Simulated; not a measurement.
Terminations of the (111) surface of silicon (Si plane on top), measured from the surface 'H on every top atom'. Atoms come from or go to: Ag: fcc Ag, Br: ½ Br2(g), Ge: germanium, H: ½ H2(g), N: ½ N2(g), Pb: fcc Pb, Si: silicon, Sn: beta tin. ΔE is the energy of forming the row's surface from that one (negative: more stable at these reservoirs); the vacuum level's shift is aligned on the shared bottom. No zero-point or thermal terms. These are constructed structures in small cells; real faces may alloy, dewet or reconstruct in larger ones, and not all known structures of the face are among them. Slabs of about 13 Å, Fermi-Dirac smearing of 0.025 eV. Bottom of the slabs: H caps. Relaxed from the named starts with such symmetry as they have, on meshes of like density; energies extrapolated to zero smearing; spin only where a row says so; no spin-orbit coupling, no U. Brackets mark spin-polarised runs, whose order is one that fits the cell. Where a second, spin-polarised start was run, the lower counts. A dash marks a value that is undefined for that row (no clear gap, or no work function of a gapped slab) or was not read reliably on its mesh.

Calculation: PBE (plane waves to 420 eV, PAW).

```
surface                                                                    atoms added per 1x1  ΔE per 1x1 (eV)  shift of the vacuum level (eV)  work function (eV)
-------------------------------------------------------------------------  -------------------  ---------------  ------------------------------  ------------------
full Si adlayer on top sites [spin start, no net moment]                           -1 H, +1 Si             2.17                            0.67                   –
(√3x√3)R30° Ge adatom at T4 [spin start, no net moment]                        +0.333 Ge, -1 H             0.78                           -0.03                4.28
(√3x√3)R30° Ag adatom at H3                                                    +0.333 Ag, -1 H             1.20                           -0.05                4.50
(√3x√3)R30° Sn adatom at T4 [spin start, no net moment]                        -1 H, +0.333 Sn             0.67                           -0.23                4.17
NH2 on every top atom                                                               +1 H, +1 N                …                           -0.90                   –
2x2 Si adatom at T4                                                             -1 H, +0.25 Si             0.94                            0.19                   –
2x2 Si vacancy [spin, 0.6 μB a cell]                                            -1 H, -0.25 Si                …                           -0.26                4.15
Br on every top atom                                                               +1 Br, -1 H                …                            0.73                   –
(√3x√3)R30° Pb adatom at T4 [spin start, no net moment]                        -1 H, +0.333 Pb             0.69                           -0.59                3.88
2x2 cell from a buckled start (2 Si–Si bonds formed; 2 Si–Si bonds broke)                 -1 H             0.96                            0.18                   –
2x2 Si adatom at H3                                                             -1 H, +0.25 Si             1.04                            0.12                4.79
(√3x√3)R30° Si adatom at T4 [spin, 0.4 μB a cell]                              -1 H, +0.333 Si                …                            0.14                4.31
```

Q: Some entries are withheld; supply them.

A: 
- NH2 on every top atom, ΔE per 1x1 (eV): -1.04
- 2x2 Si vacancy [spin, 0.6 μB a cell], ΔE per 1x1 (eV): 1.26
- Br on every top atom, ΔE per 1x1 (eV): -1.08
- (√3x√3)R30° Si adatom at T4 [spin, 0.4 μB a cell], ΔE per 1x1 (eV): 0.93
